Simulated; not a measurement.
Take Si in the diamond structure (space group Fd-3m, No. 227) as the base.

```xyz
2
Lattice="0.0000 2.7352 2.7352 2.7352 0.0000 2.7352 2.7352 2.7352 0.0000" Properties=species:S:1:pos:R:3 pbc="T T T"
Si     0.0000     0.0000     0.0000
Si     1.3676     1.3676     1.3676
```

Cartesian axes are those of the cell as printed.

The values are results of DFT with PBE, PAW potentials and a 420 eV plane-wave cutoff, no spin-orbit coupling, not measurements.

Base values:

| Item | Value |
|---|---|
| Valley order | a point along ⟨100⟩, about 1.0 Å⁻¹ from Γ 0.61 eV; L along ⟨111⟩ 1.46 eV |
| Valence-band top at Γ | 0.00, 0.00, 0.00 eV |
| Pressure | 0.00 GPa |

The change: the cell is stretched by 0.50 % along z with no lateral relaxation; the atoms relax in the strained cell.

What does the calculation give for the valley order, valence-band top at Γ and pressure after the change?

The valley order (the lowest conduction-band minima on the path, energy above the VBM, named in the base's zone) changes from a point along ⟨100⟩, about 1.0 Å⁻¹ from Γ 0.61 eV; L along ⟨111⟩ 1.46 eV to a point along [100], about 1.0 Å⁻¹ from Γ 0.60 eV; a point along [001], about 1.0 Å⁻¹ from Γ 0.64 eV; L along [1-11] 1.43 eV; the valence-band top at Γ (three highest levels, from the VBM) changes from 0.00, 0.00, 0.00 eV to 0.00, 0.00, -0.04 eV; the pressure (mean of the normal stresses, compression positive) goes from zero to -0.44 GPa.

The levels and masses belong to the bands next to the band gap. Whether these cells are dynamically stable was not tested.
